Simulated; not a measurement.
Starting structure for Au on the 1x1 (100) surface of monoclinic HfO2 (cut with top plane 2 O), one in a 1x1 cell, started at the site 'hollow O-O-O'.

Host crystal: monoclinic HfO2, with a band gap (PBE, scalar-relativistic without spin-orbit coupling).

```
CELL_PARAMETERS angstrom
      5.21201     0.00000     0.00000
      0.00000     5.35246     0.00000
      0.00000     0.00000    28.50000
ATOMIC_POSITIONS crystal
  O  0.18629 0.86339 0.33630
  O  0.31371 0.36339 0.33630
  Hf 0.07292 0.16028 0.37287
  Hf 0.42708 0.66028 0.37287
  O  0.73895 0.90072 0.39944
  O  0.76105 0.40072 0.39944
  O  0.24321 0.43921 0.42373
  O  0.25679 0.93921 0.42373
  Hf 0.55357 0.17504 0.45058
  Hf 0.94643 0.67504 0.45058
  O  0.66702 0.50181 0.48738
  O  0.83298 0.00181 0.48738
  O  0.16702 0.67450 0.51262
  O  0.33298 0.17450 0.51262
  Hf 0.05357 0.00128 0.54942
  Hf 0.44643 0.50128 0.54942
  O  0.74321 0.73711 0.57627
  O  0.75679 0.23711 0.57627
  O  0.23895 0.27559 0.60056
  O  0.26105 0.77559 0.60056
  Hf 0.57292 0.01603 0.62713
  Hf 0.92708 0.51603 0.62713
  O  0.68629 0.31293 0.66370
  O  0.81371 0.81293 0.66370
  Au 0.18629 0.16836 0.70932
```

The numbers are results of PBE (plane waves to 420 eV, PAW), not measurements.

Set-up: 25 atoms, 9.3 Å thick at the start under the adsorbate (thin: gaps and levels are the slab's own); mesh 4x4x1; 0.01 eV smearing; dipole correction on; 12 atoms held, the rest relaxed; no symmetry held; spin-polarised, no spin-orbit, no U, no dispersion correction. Held atoms (counted from 1): 1, 2, 3, 4, 5, 6, 7, 8, 9, 10, 11, 12.

Task: Which atoms move most when this structure relaxes, how far, and what energy is gained?

Result: the energy falls by 0.46 eV. The run ends with a moment of 1.0 μB a cell. At the end it is bonded to 2 Hf + O. In PBE it is, or lies within 0.03 eV of, the lowest of the starts that converged. Moves over a fifth of the largest (Å, atoms counted from 1):

```json
[
 {"atom": "Au25", "Δx": "-0.02", "Δy": "-1.10", "Δz": "-0.23"}
]
```

Path of the relaxation:

```json
[
 {"step": "1", "E − E_final (eV)": "0.457", "largest force component (eV/Å)": "1.027"},
 {"step": "2", "E − E_final (eV)": "0.289", "largest force component (eV/Å)": "0.380"},
 {"step": "4", "E − E_final (eV)": "0.138", "largest force component (eV/Å)": "0.344"},
 {"step": "5", "E − E_final (eV)": "0.082", "largest force component (eV/Å)": "0.302"},
 {"step": "6", "E − E_final (eV)": "0.043", "largest force component (eV/Å)": "0.264"},
 {"step": "7", "E − E_final (eV)": "0.017", "largest force component (eV/Å)": "0.151"},
 {"step": "9", "E − E_final (eV)": "0.001", "largest force component (eV/Å)": "0.057"},
 {"step": "10", "E − E_final (eV)": "0.000", "largest force component (eV/Å)": "0.028"}
]
```
